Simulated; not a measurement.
Consider this model of liquid or glassy (it is in mid-quench) gallium oxide (Ga28O42). The frame is taken from the quench, at a set temperature of 1740 K (mean kinetic temperature of the ramp that ends there 1899 K), run with the CHGNet potential and a short-range wall. O atoms were pushed apart under 1.9 Å during the dynamics, to hinder bonds among them. The volume is set by the preparation, not predicted. It is a model cell: composition and starting density were chosen by hand, and all elements were melted together. The stretch lasted under a few ps.

```yaml
crystal:
  lattice:
    - [9.67007, 0.00000, 0.00000]
    - [0.00000, 9.67007, 0.00000]
    - [0.00000, 0.00000, 9.67007]
  atoms:
    - { symbol: Ga, position: [0.70154, 0.66050, 0.72677] }
    - { symbol: Ga, position: [0.91340, 0.53382, 0.91887] }
    - { symbol: Ga, position: [0.07772, 0.59408, 0.59495] }
    - { symbol: Ga, position: [0.65309, 0.93612, 0.53075] }
    - { symbol: Ga, position: [0.11593, 0.07327, 0.20556] }
    - { symbol: Ga, position: [0.67932, 0.37862, 0.12201] }
    - { symbol: Ga, position: [0.22015, 0.53728, 0.93495] }
    - { symbol: Ga, position: [0.87642, 0.16200, 0.98885] }
    - { symbol: Ga, position: [0.24722, 0.04187, 0.55426] }
    - { symbol: Ga, position: [0.67506, 0.21181, 0.74848] }
    - { symbol: Ga, position: [0.27980, 0.38769, 0.42504] }
    - { symbol: Ga, position: [0.81341, 0.83028, 0.95118] }
    - { symbol: Ga, position: [0.50083, 0.56386, 0.35013] }
    - { symbol: Ga, position: [0.35841, 0.85760, 0.28297] }
    - { symbol: Ga, position: [0.36993, 0.72229, 0.58278] }
    - { symbol: Ga, position: [0.03864, 0.38199, 0.19985] }
    - { symbol: Ga, position: [0.09389, 0.71545, 0.14694] }
    - { symbol: Ga, position: [0.79801, 0.73846, 0.36702] }
    - { symbol: Ga, position: [0.47373, 0.40462, 0.87980] }
    - { symbol: Ga, position: [0.03452, 0.83887, 0.44508] }
    - { symbol: Ga, position: [0.48250, 0.67720, 0.06447] }
    - { symbol: Ga, position: [0.23120, 0.17156, 0.92576] }
    - { symbol: Ga, position: [0.45987, 0.92203, 0.80968] }
    - { symbol: Ga, position: [0.50907, 0.14896, 0.37679] }
    - { symbol: Ga, position: [0.60072, 0.01137, 0.06137] }
    - { symbol: Ga, position: [0.98264, 0.13208, 0.64084] }
    - { symbol: Ga, position: [0.89307, 0.41203, 0.45971] }
    - { symbol: Ga, position: [0.81455, 0.12348, 0.33808] }
    - { symbol: O, position: [0.79608, 0.99460, 0.98343] }
    - { symbol: O, position: [0.87335, 0.19203, 0.78248] }
    - { symbol: O, position: [0.37943, 0.60375, 0.88015] }
    - { symbol: O, position: [0.38022, 0.66959, 0.21152] }
    - { symbol: O, position: [0.83528, 0.81006, 0.78205] }
    - { symbol: O, position: [0.88333, 0.38033, 0.04781] }
    - { symbol: O, position: [0.64702, 0.20896, 0.99132] }
    - { symbol: O, position: [0.92764, 0.71381, 0.01173] }
    - { symbol: O, position: [0.91749, 0.23219, 0.50488] }
    - { symbol: O, position: [0.51768, 0.74828, 0.74558] }
    - { symbol: O, position: [0.40778, 0.04828, 0.95772] }
    - { symbol: O, position: [0.41768, 0.54053, 0.51626] }
    - { symbol: O, position: [0.89222, 0.45888, 0.29326] }
    - { symbol: O, position: [0.91849, 0.13629, 0.17866] }
    - { symbol: O, position: [0.64327, 0.28580, 0.26774] }
    - { symbol: O, position: [0.60473, 0.82817, 0.05389] }
    - { symbol: O, position: [0.40173, 0.41482, 0.30062] }
    - { symbol: O, position: [0.61278, 0.02124, 0.71897] }
    - { symbol: O, position: [0.30899, 0.93085, 0.68327] }
    - { symbol: O, position: [0.10343, 0.46312, 0.47145] }
    - { symbol: O, position: [0.36383, 0.20236, 0.48642] }
    - { symbol: O, position: [0.67444, 0.74519, 0.53661] }
    - { symbol: O, position: [0.71940, 0.51182, 0.85356] }
    - { symbol: O, position: [0.42458, 0.83682, 0.44808] }
    - { symbol: O, position: [0.15450, 0.25489, 0.24151] }
    - { symbol: O, position: [0.65642, 0.12840, 0.48451] }
    - { symbol: O, position: [0.09047, 0.09197, 0.01978] }
    - { symbol: O, position: [0.08166, 0.54644, 0.80080] }
    - { symbol: O, position: [0.50979, 0.01301, 0.24222] }
    - { symbol: O, position: [0.53919, 0.46370, 0.05623] }
    - { symbol: O, position: [0.17446, 0.99598, 0.39573] }
    - { symbol: O, position: [0.53862, 0.31215, 0.72407] }
    - { symbol: O, position: [0.15979, 0.17615, 0.71953] }
    - { symbol: O, position: [0.98583, 0.74225, 0.30351] }
    - { symbol: O, position: [0.87698, 0.51174, 0.62282] }
    - { symbol: O, position: [0.15774, 0.74483, 0.54611] }
    - { symbol: O, position: [0.65616, 0.66466, 0.26415] }
    - { symbol: O, position: [0.29898, 0.33715, 0.96269] }
    - { symbol: O, position: [0.19443, 0.88253, 0.14295] }
    - { symbol: O, position: [0.79258, 0.92459, 0.40224] }
    - { symbol: O, position: [0.99103, 0.96159, 0.63154] }
    - { symbol: O, position: [0.09135, 0.53876, 0.08115] }
```

Method: PBE, scalar-relativistic without spin-orbit coupling (plane waves to 420 eV, PAW). Sampling: the zone centre alone; Fermi-Dirac width 0.1 eV; no spin polarisation.

Question: What static pressure (without the ions' kinetic part) does the frame have on this sampling and cutoff?

Answer: 4.42 GPa

Question: Give the DFT forces beside those of the CHGNet potential, and the mean absolute difference of the components.

Answer: 
| atom | Fx | Fy | Fz | Fx CHGNet | Fy CHGNet | Fz CHGNet |
|---|---|---|---|---|---|---|
| Ga1 | 1.01 | 1.25 | -0.61 | 1.38 | 1.05 | -0.57 |
| Ga2 | -1.17 | -0.06 | -0.69 | -0.97 | 0.01 | -0.59 |
| Ga3 | -3.34 | -2.78 | 4.50 | -3.19 | -2.39 | 4.16 |
| Ga4 | -0.91 | 0.36 | 3.34 | -0.91 | 0.35 | 2.92 |
| Ga5 | -0.26 | -0.49 | 0.26 | -0.24 | -0.53 | -0.11 |
| Ga6 | 2.95 | -1.61 | -1.86 | 2.58 | -1.26 | -1.39 |
| Ga7 | -1.21 | -2.56 | -0.51 | -1.13 | -2.35 | -0.42 |
| Ga8 | 0.14 | 1.48 | -1.45 | 0.37 | 1.31 | -1.18 |
| Ga9 | 1.02 | 3.40 | 3.35 | 1.07 | 3.36 | 3.14 |
| Ga10 | 3.41 | -3.79 | 1.78 | 2.99 | -3.46 | 1.50 |
| Ga11 | -1.03 | -1.47 | 1.89 | -0.67 | -1.01 | 1.36 |
| Ga12 | -2.01 | -1.83 | 1.09 | -1.95 | -1.13 | 0.88 |
| Ga13 | 1.70 | 1.06 | -1.45 | 1.63 | 0.80 | -1.75 |
| Ga14 | -0.35 | 1.24 | -2.89 | -0.46 | 0.90 | -2.71 |
| Ga15 | 0.79 | 0.33 | 2.21 | 0.54 | 0.30 | 1.96 |
| Ga16 | -2.69 | 1.21 | -1.58 | -2.47 | 1.13 | -1.43 |
| Ga17 | -1.47 | 1.59 | -1.21 | -1.22 | 1.70 | -0.88 |
| Ga18 | -3.11 | -1.98 | -0.52 | -2.70 | -1.82 | -0.60 |
| Ga19 | 0.67 | -0.43 | 0.42 | 0.80 | -0.56 | 0.33 |
| Ga20 | 1.07 | 5.88 | 4.02 | 0.47 | 5.25 | 3.69 |
| Ga21 | 2.81 | -1.63 | -2.91 | 2.78 | -1.41 | -2.38 |
| Ga22 | 0.50 | -2.22 | -2.53 | 0.16 | -2.05 | -2.28 |
| Ga23 | -0.10 | 1.91 | -0.87 | -0.15 | 2.00 | -0.89 |
| Ga24 | -0.65 | 2.83 | -1.98 | -0.42 | 2.54 | -1.96 |
| Ga25 | -1.25 | 4.23 | -0.57 | -0.84 | 3.79 | -0.53 |
| Ga26 | 1.17 | 3.18 | 2.86 | 1.21 | 2.93 | 2.62 |
| Ga27 | 0.46 | -0.25 | 4.42 | 0.06 | -0.05 | 3.94 |
| Ga28 | -1.35 | 1.20 | 1.43 | -1.37 | 1.04 | 1.50 |
| O29 | -1.76 | 4.14 | 2.33 | -1.65 | 3.64 | 2.27 |
| O30 | -2.26 | 0.97 | 1.68 | -2.45 | 1.27 | 1.80 |
| O31 | 1.11 | 0.09 | 1.39 | 1.05 | -0.10 | 1.41 |
| O32 | -1.98 | 1.30 | 1.68 | -1.76 | 1.34 | 1.59 |
| O33 | -1.39 | -2.97 | -5.21 | -1.54 | -3.13 | -5.00 |
| O34 | 0.15 | -0.80 | -0.69 | -0.10 | -0.78 | -0.83 |
| O35 | 1.19 | -0.23 | -0.04 | 1.05 | -0.24 | -0.15 |
| O36 | 3.09 | -2.92 | 2.70 | 2.84 | -2.85 | 2.62 |
| O37 | -1.37 | -0.40 | -3.57 | -1.22 | -0.45 | -3.46 |
| O38 | -0.59 | 0.14 | -0.81 | -0.64 | 0.02 | -0.42 |
| O39 | 0.12 | -1.19 | -0.90 | 0.04 | -1.23 | -1.12 |
| O40 | -1.39 | 1.53 | 2.34 | -1.39 | 1.81 | 2.41 |
| O41 | -0.37 | 1.11 | -2.87 | -0.26 | 0.91 | -2.44 |
| O42 | -0.65 | -0.60 | 3.34 | -1.00 | -0.58 | 3.15 |
| O43 | 0.66 | -2.73 | 3.66 | 0.61 | -2.93 | 3.60 |
| O44 | -0.25 | -2.66 | -1.56 | -0.39 | -2.50 | -1.56 |
| O45 | 1.00 | -0.90 | -2.61 | 0.60 | -1.22 | -2.15 |
| O46 | -0.14 | -0.74 | -0.37 | -0.30 | -1.11 | -0.21 |
| O47 | 1.22 | -2.12 | 1.02 | 1.46 | -2.26 | 1.20 |
| O48 | 2.10 | -1.99 | -1.37 | 2.32 | -1.91 | -1.34 |
| O49 | -1.37 | -0.35 | -0.08 | -1.37 | -0.35 | -0.17 |
| O50 | 1.18 | -1.55 | 0.10 | 1.22 | -1.30 | 0.37 |
| O51 | 1.17 | 1.47 | -0.37 | 0.94 | 1.70 | -0.42 |
| O52 | 1.26 | 1.03 | 0.59 | 0.99 | 1.00 | 0.40 |
| O53 | 2.22 | 0.08 | 1.53 | 2.18 | 0.23 | 1.53 |
| O54 | 1.45 | -0.54 | 0.09 | 1.51 | -0.43 | -0.28 |
| O55 | -0.19 | 0.64 | -2.36 | -0.15 | 0.58 | -2.37 |
| O56 | -0.11 | 0.09 | 0.04 | -0.20 | 0.10 | 0.08 |
| O57 | -1.10 | -0.84 | -0.02 | -1.12 | -0.75 | 0.03 |
| O58 | -2.28 | 3.51 | -1.31 | -2.31 | 3.35 | -1.76 |
| O59 | -1.98 | -1.50 | -3.22 | -1.79 | -1.46 | -2.99 |
| O60 | -3.69 | 3.45 | 0.23 | -3.16 | 3.31 | 0.77 |
| O61 | 0.85 | -0.22 | -0.30 | 0.99 | -0.13 | 0.02 |
| O62 | -1.16 | -1.23 | -0.95 | -1.12 | -1.18 | -0.97 |
| O63 | 0.55 | 1.62 | -1.40 | 0.65 | 1.64 | -1.41 |
| O64 | 2.38 | 0.16 | 0.26 | 2.44 | -0.02 | 0.23 |
| O65 | -0.77 | -1.68 | 0.68 | -0.50 | -1.49 | 0.75 |
| O66 | 0.44 | 2.48 | -0.81 | 0.54 | 2.85 | -0.83 |
| O67 | 0.75 | -0.96 | 1.58 | 0.79 | -0.95 | 1.72 |
| O68 | 2.25 | 1.73 | -2.02 | 2.05 | 1.82 | -1.91 |
| O69 | 0.95 | -5.75 | -3.10 | 0.76 | -5.86 | -3.10 |
| O70 | 1.93 | -0.66 | 0.78 | 2.09 | -0.80 | 0.58 |
(forces in eV/Å)
Mean absolute difference 0.178 eV/Å against an r.m.s. DFT component of 1.92 eV/Å.
